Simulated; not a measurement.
## Response to strain in BaTe

Take BaTe in the rock salt structure (space group Fm-3m, No. 225; a = 7.064 Å) as the base. Axes: x, y, z lie along the cube axes.

Strains are applied to the cell and any free atomic positions relax; under biaxial strain the out-of-plane vector relaxes too.

All numbers come from PBE, no SOC.

Notes on the quantities. in-plane stress: mean in-plane stress (compression positive).

```tsv
change	ratio −ε⊥/ε∥	in-plane stress	band gap
base	–	–	1.66 eV
biaxial strain −2.50 %, plane normal [111], relaxed out of plane	0.96	+1.2 GPa	1.54 eV
biaxial strain −2.08 %, plane normal [111], relaxed out of plane	0.96	+1.0 GPa	?
biaxial strain −1.67 %, plane normal [111], relaxed out of plane	0.96	?	?
biaxial strain −1.25 %, plane normal [111], relaxed out of plane	0.96	+0.6 GPa	1.60 eV
biaxial strain −0.42 %, plane normal [111], relaxed out of plane	–	+0.2 GPa	1.64 eV
biaxial strain +0.42 %, plane normal [111], relaxed out of plane	–	-0.2 GPa	1.65 eV
biaxial strain +0.83 %, plane normal [111], relaxed out of plane	0.97	-0.4 GPa	1.64 eV
biaxial strain +1.67 %, plane normal [111], relaxed out of plane	0.98	-0.7 GPa	1.61 eV
biaxial strain +2.50 %, plane normal [111], relaxed out of plane	0.98	-1.0 GPa	1.59 eV
```

**Question.** What belongs in the blanks?

**Answer.** 
- biaxial strain −2.08 %, plane normal [111], relaxed out of plane, band gap: 1.56 eV
- biaxial strain −1.67 %, plane normal [111], relaxed out of plane, in-plane stress: +0.8 GPa
- biaxial strain −1.67 %, plane normal [111], relaxed out of plane, band gap: 1.58 eV

Spin-orbit coupling, missing from the scalar runs, can matter with Te. Whether these cells are dynamically stable was not tested.
